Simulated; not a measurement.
A stack in vacuum: 3 layers of WS2, started at antiparallel, no shift (WS2 trigonal-prismatic (1H); facing atoms over hollows or bridges).

Methods: PBE+D3(BJ) (plane waves to 420 eV, PAW); PBE+D3(BJ) with spin-orbit coupling (plane waves to 420 eV, PAW). Geometries and values that name no level are of the first. Values not marked SOC have no spin–orbit coupling. Its k-point mesh 12×12×1, Fermi–Dirac width 0.01 eV. A dipole correction is on.

Task: Predict its spacing and gap.

Result: 
- gap between facing atomic planes: 2.94, 2.94 Å
- step of the vacuum level across the stack (top less bottom): 0.00 eV
- PBE gap over the mesh and listed points off it: 1.14 eV, indirect (lowest direct gap 1.84 eV)
- valence and conduction edges under the vacuum level of the lower face: 5.14 and 4.00 eV
- PBE+SOC gap at the same geometry: 1.09 eV
